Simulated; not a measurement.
The reference is KNbO3 (space group P4mm, No. 99).

```
KNbO3
1.0
    3.97534     0.00000     0.00000
    0.00000     3.97534     0.00000
    0.00000     0.00000     4.10753
Nb K O
1 1 3
Direct
  0.50000   0.50000   0.45237
  0.00000   0.00000   0.93526
  0.50000   0.50000   0.90159
  0.50000   0.00000   0.40839
  0.00000   0.50000   0.40839
```

Cartesian axes are those of the cell as printed.

Computed with r2SCAN (PAW; 500 eV plane waves; spin-orbit coupling left out).

Now apply this change: uniaxial stress, 2 GPa compression along z; all other stress components relax to zero.

Problem. Predict the new mean lateral Poisson ratio.

Solution. The mean lateral Poisson ratio is 0.17.

Load acts through the strain it causes; cell and atoms are relaxed under it. Beyond what the load breaks, stability against distortions was not tested. This is not the structure that KNbO3 has at room temperature and ambient pressure.
